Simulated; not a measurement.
Structure of beta Si3N4, C interstitial (periodic cell): The frame is taken from a snapshot of dynamics held at 900 K (mean kinetic temperature of the stretch 906 K), run with the CHGNet potential and a short-range wall. The name is that of the starting crystal, which the dynamics can distort; the cell is held at a set size, which can lie a per cent or two off the relaxed lattice, and any defect was built in by hand and is neutral. The stretch lasted under a few ps.

```xyz
85
Lattice="7.6004 0.0000 0.0000 0.0000 13.1643 0.0000 0.0000 0.0000 8.7073" Properties=species:S:1:pos:R:3 pbc="T T T"
Si     2.4145     1.0239     2.1626
Si     0.1020     2.6626     0.8105
Si     5.3461     1.4725     2.1402
Si     1.4939     5.4275     0.6550
Si     6.0193     5.1138     0.6451
Si     3.6418     3.9614     2.2689
N      3.7752     2.2578     2.3078
N      0.0044     4.4300     0.5310
N      0.9766     2.0380     2.1285
N      6.1523     1.8984     0.7086
N      1.4839     6.4057     2.1336
N      2.9134     4.5326     0.8213
N      2.4212     0.1863     0.6509
N      5.2666     4.6225     2.1325
Si     6.3298     7.7025     2.1877
Si     4.2090     9.3665     0.7547
Si     1.6386     8.0795     2.0941
Si     5.0130    11.9993     0.6847
Si     1.9893    11.6706     0.8005
Si     7.1356    10.4129     2.2929
N      0.0088     8.7855     2.0098
N      3.5306    11.0409     0.8139
N      4.9393     8.8338     2.3382
N      2.6174     8.4922     0.7449
N      5.0568    12.9717     2.1678
N      6.1632    10.7401     0.6770
N      6.2249     6.8531     0.6346
N      1.0288    11.3012     2.2515
Si     2.4900     1.1213     5.0505
Si     0.0989     2.4856     3.5681
Si     5.3372     1.4165     5.0690
Si     1.2524     5.4962     3.5092
Si     6.0451     4.9633     3.5872
Si     3.5836     3.7592     5.0122
N      3.8043     2.1447     5.0929
N      7.5231     4.3272     3.7930
N      1.0863     2.0948     4.9542
N      6.1541     1.8625     3.7108
N      1.0839     6.5718     4.8987
N      2.6887     4.4035     3.6131
N      2.4402     0.1547     3.5942
N      5.1098     4.6404     4.9212
Si     6.8516     7.3264     5.0282
Si     3.9814     9.1950     3.6807
Si     1.7228     8.1060     5.0927
Si     4.9143    12.0043     3.5232
Si     1.8857    11.6227     3.6730
Si     7.2956    10.5719     5.0939
N      0.1316     8.8567     4.9722
N      3.5530    10.9314     3.5406
N      4.9148     9.3009     5.4763
N      2.4280     8.3910     3.5059
N      5.0233    12.9853     5.0631
N      6.3422    11.0031     3.5973
N      6.4075     6.6110     3.5146
N      1.2571    11.2567     5.1818
Si     2.2897     1.2894     7.9883
Si     0.2451     2.6324     6.5296
Si     5.2772     1.5963     7.9895
Si     1.4237     5.4238     6.3476
Si     6.1493     4.9752     6.3741
Si     3.6004     3.8631     7.9461
N      3.6959     2.1996     8.0240
N      0.1750     4.3588     6.3563
N      1.0058     2.3413     8.0937
N      6.2187     1.9675     6.5940
N      1.4607     6.3085     7.7782
N      2.9246     4.2902     6.5102
N      2.3838     0.3011     6.5866
N      5.2361     4.4755     7.8706
Si     6.3841     7.7412     7.9255
Si     4.0013     9.2673     6.7483
Si     1.6997     8.1365     8.0541
Si     5.1938    12.0809     6.4894
Si     2.2501    11.7122     6.6596
Si     7.3398    10.4821     8.0675
N      0.1054     8.7890     7.9836
N      3.8521    10.9840     6.7430
N      4.9037     8.8113     8.0386
N      2.5897     8.3540     6.5281
N      5.3020    12.9108     7.9655
N      6.5758    10.9939     6.5699
N      6.3720     6.6894     6.5422
N      1.0984    11.4018     8.0048
C      5.1201     8.1999     4.8236
```

Computed with PBE, scalar-relativistic without spin-orbit coupling (plane waves to 420 eV, PAW). Sampling: a 2×2×2 Γ-centred mesh; Fermi-Dirac width 0.02 eV; no spin polarisation.

Question: What static pressure (without the ions' kinetic part) does the frame have on this sampling and cutoff?

Answer: 9.99 GPa

Question: Give the DFT forces beside those of the CHGNet potential, and the mean absolute difference of the components.

Answer: 
| atom | Fx | Fy | Fz | Fx CHGNet | Fy CHGNet | Fz CHGNet |
|---|---|---|---|---|---|---|
| Si1 | 0.94 | 2.80 | -0.70 | 0.76 | 2.46 | -0.88 |
| Si2 | 0.45 | 1.59 | -1.76 | 0.35 | 1.30 | -1.56 |
| Si3 | -1.33 | 1.18 | 1.73 | -1.34 | 0.91 | 1.48 |
| Si4 | -1.62 | 0.06 | -1.15 | -1.45 | 0.04 | -1.17 |
| Si5 | 0.00 | -0.12 | -0.86 | -0.03 | -0.19 | -0.86 |
| Si6 | 0.02 | 0.25 | -1.51 | 0.01 | 0.03 | -1.12 |
| N7 | -0.05 | -2.06 | -0.94 | 0.18 | -1.82 | -0.84 |
| N8 | 0.72 | -0.67 | 2.03 | 0.67 | -0.41 | 2.02 |
| N9 | -1.16 | 0.46 | 0.95 | -1.00 | 0.29 | 0.84 |
| N10 | 0.93 | 0.90 | 1.04 | 0.80 | 0.64 | 0.88 |
| N11 | -0.86 | -1.20 | -2.39 | -0.87 | -1.19 | -1.89 |
| N12 | 0.24 | -1.07 | -2.63 | 0.46 | -0.87 | -2.12 |
| N13 | -0.67 | 0.87 | 1.04 | -0.64 | 0.85 | 0.67 |
| N14 | -1.37 | -0.86 | -0.70 | -0.92 | -0.42 | -0.73 |
| Si15 | -2.35 | -0.42 | -0.46 | -1.84 | -0.30 | -0.54 |
| Si16 | -0.80 | 0.25 | 2.77 | -0.93 | 0.44 | 1.99 |
| Si17 | -0.69 | 1.22 | -0.20 | -0.95 | 1.03 | -0.65 |
| Si18 | -1.27 | 0.66 | -0.23 | -0.97 | 0.55 | -0.17 |
| Si19 | -0.72 | 0.55 | -0.53 | -0.82 | 0.49 | -0.32 |
| Si20 | -0.05 | -0.50 | -3.95 | 0.01 | -0.24 | -3.45 |
| N21 | 1.48 | -0.11 | 1.03 | 1.64 | -0.21 | 0.90 |
| N22 | 3.03 | -1.79 | -0.40 | 2.49 | -1.53 | -0.35 |
| N23 | 0.61 | -0.36 | -3.54 | 0.36 | -0.90 | -2.24 |
| N24 | -0.78 | 0.17 | -0.75 | -0.23 | 0.12 | -0.50 |
| N25 | 0.34 | -0.31 | -1.72 | 0.38 | -0.12 | -1.47 |
| N26 | 3.02 | 0.07 | 1.72 | 2.53 | -0.10 | 1.53 |
| N27 | -0.17 | -1.44 | 1.68 | -0.39 | -1.10 | 1.60 |
| N28 | 0.24 | 0.13 | -1.51 | 0.16 | 0.24 | -1.36 |
| Si29 | -1.76 | -1.10 | 0.04 | -1.42 | -1.04 | 0.00 |
| Si30 | 2.75 | 2.43 | 1.74 | 2.32 | 2.01 | 1.42 |
| Si31 | 0.94 | 2.64 | 2.59 | 0.69 | 2.30 | 2.41 |
| Si32 | -0.05 | -2.90 | 0.80 | 0.42 | -2.58 | 1.11 |
| Si33 | -1.31 | 1.25 | -1.66 | -1.47 | 0.75 | -1.01 |
| Si34 | -0.35 | 3.85 | 0.06 | -0.13 | 3.61 | -0.09 |
| N35 | 1.05 | -1.01 | -0.01 | 0.97 | -1.01 | -0.06 |
| N36 | 3.81 | -2.46 | -2.05 | 3.53 | -2.25 | -1.86 |
| N37 | -1.70 | 0.36 | 2.11 | -1.76 | 0.42 | 1.60 |
| N38 | 0.56 | 0.08 | -3.31 | 0.44 | -0.03 | -2.87 |
| N39 | 0.67 | -4.06 | 2.27 | 0.35 | -3.38 | 1.58 |
| N40 | -0.18 | 0.68 | 1.29 | -0.15 | 0.79 | 1.28 |
| N41 | -0.60 | -1.06 | 1.11 | -0.58 | -1.15 | 1.16 |
| N42 | 0.02 | -0.83 | 2.61 | -0.21 | -0.60 | 2.28 |
| Si43 | -2.31 | 3.21 | -1.12 | -0.68 | 1.92 | -0.71 |
| Si44 | -0.12 | -0.69 | 0.63 | -0.41 | 0.78 | -0.37 |
| Si45 | -0.47 | 3.50 | -2.32 | -0.64 | 2.61 | -1.51 |
| Si46 | -0.64 | -0.87 | 2.49 | -0.32 | -0.69 | 2.10 |
| Si47 | 4.08 | 0.66 | -0.20 | 3.34 | 0.88 | -0.26 |
| Si48 | -0.75 | -1.88 | 0.39 | -0.75 | -1.57 | 0.23 |
| N49 | 0.32 | -0.33 | 0.74 | 0.26 | -0.28 | 0.57 |
| N50 | 0.12 | -0.23 | 0.82 | -0.05 | -0.73 | 1.10 |
| N51 | 1.16 | -0.12 | -3.37 | 1.65 | -1.65 | -4.83 |
| N52 | 1.74 | 1.57 | 3.57 | 2.21 | 1.15 | 3.06 |
| N53 | 0.04 | -3.23 | -0.91 | -0.11 | -3.08 | -0.90 |
| N54 | 0.30 | 0.36 | 3.33 | 0.14 | 0.62 | 2.76 |
| N55 | 1.26 | 0.40 | -1.37 | 0.54 | 1.29 | -0.79 |
| N56 | 0.94 | 0.72 | 0.47 | 1.12 | 0.80 | 0.78 |
| Si57 | 0.87 | -2.85 | 0.75 | 0.76 | -2.34 | 0.74 |
| Si58 | 0.27 | -0.09 | -1.08 | 0.23 | -0.03 | -0.97 |
| Si59 | 1.09 | -2.54 | -0.52 | 0.74 | -2.27 | -0.62 |
| Si60 | 2.28 | -0.26 | 1.09 | 2.09 | -0.18 | 0.51 |
| Si61 | -2.30 | -0.58 | 1.78 | -1.83 | -0.54 | 1.17 |
| Si62 | 1.12 | 2.40 | 2.58 | 1.05 | 2.03 | 2.33 |
| N63 | 1.15 | -0.41 | 0.20 | 1.03 | -0.44 | 0.48 |
| N64 | -2.65 | -1.60 | 0.30 | -2.40 | -1.55 | -0.02 |
| N65 | -0.66 | -0.74 | -1.96 | -0.88 | -0.56 | -1.49 |
| N66 | -0.01 | -0.16 | -2.04 | -0.02 | -0.18 | -1.61 |
| N67 | 0.50 | 2.14 | 3.36 | 0.60 | 1.91 | 2.76 |
| N68 | -3.77 | 2.46 | -2.60 | -3.22 | 2.36 | -2.37 |
| N69 | -0.17 | -1.10 | -0.81 | -0.31 | -0.96 | -0.72 |
| N70 | 0.80 | 0.87 | 0.36 | 0.80 | 0.76 | 0.22 |
| Si71 | -2.25 | -0.01 | -0.41 | -2.00 | 0.17 | -0.51 |
| Si72 | -1.27 | 2.30 | 0.87 | -1.92 | 1.69 | 2.01 |
| Si73 | 0.06 | -2.58 | -1.91 | 0.02 | -2.15 | -1.61 |
| Si74 | 0.23 | -2.49 | 1.58 | 0.53 | -2.02 | 1.25 |
| Si75 | -1.02 | 0.08 | -0.64 | -0.99 | 0.02 | -0.49 |
| Si76 | -3.20 | -0.32 | -1.47 | -2.97 | -0.31 | -1.07 |
| N77 | 0.83 | 0.60 | -0.31 | 1.10 | 0.49 | -0.39 |
| N78 | -3.53 | 2.09 | 0.06 | -3.15 | 1.44 | -0.27 |
| N79 | 1.77 | -2.01 | 0.62 | 1.61 | -2.06 | 0.69 |
| N80 | -0.62 | 0.69 | 0.81 | -0.52 | 0.47 | 0.63 |
| N81 | -0.78 | 3.15 | 0.62 | -0.65 | 2.63 | 0.62 |
| N82 | -0.84 | 0.90 | -0.42 | -0.59 | 0.64 | -0.39 |
| N83 | 0.20 | -0.57 | 0.71 | 0.13 | -0.06 | 0.46 |
| N84 | 3.51 | 0.44 | 1.26 | 3.27 | 0.69 | 0.95 |
| C85 | 0.72 | -0.97 | -1.60 | -0.26 | 0.49 | -0.18 |
(forces in eV/Å)
Mean absolute difference 0.287 eV/Å against an r.m.s. DFT component of 1.59 eV/Å.
